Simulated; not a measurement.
Data:

```yaml
crystal:
  lattice:
    - [-0.03729, 2.47700, 2.55329]
    - [2.47700, -0.03729, 2.55329]
    - [2.43971, 2.43971, 0.00000]
  atoms:
    - { symbol: Sn, position: [0.99780, 0.99780, 0.00220] }
    - { symbol: C, position: [0.25220, 0.25220, 0.24780] }
```

The numbers are results of PBE with spin-orbit coupling, rigid bands (plane waves, PAW), not measurements. Condition of this run: uniaxial stress along [110] of 7.5 GPa (compression positive) (the target of the relaxation). How the cell was made: cell and atoms relaxed with PBEsol, then loaded as said.

What conductivity effective mass do dilute holes have at 300 K?

0.27 (x), 0.27 (y), 0.60 (z) mₑ, from the diagonal of the conductivity tensor. x and y are not principal axes under this stress: the xy term is nearly as large as xx, so holes are much lighter along [110] than along [1-10].

What conductivity effective mass do dilute electrons have at 300 K?

0.097 (x), 0.097 (y), 0.113 (z) mₑ.

And the band gap?

0.70 eV at this level; semilocal functionals usually fall short of the measured gap.

Rigid bands, one relaxation time for all states, no polarons. Geometry: cell and atoms relaxed with PBEsol.

Computed structure with no diffraction record at hand here (it may be known, metastable or hypothetical): SnC (Imm2).
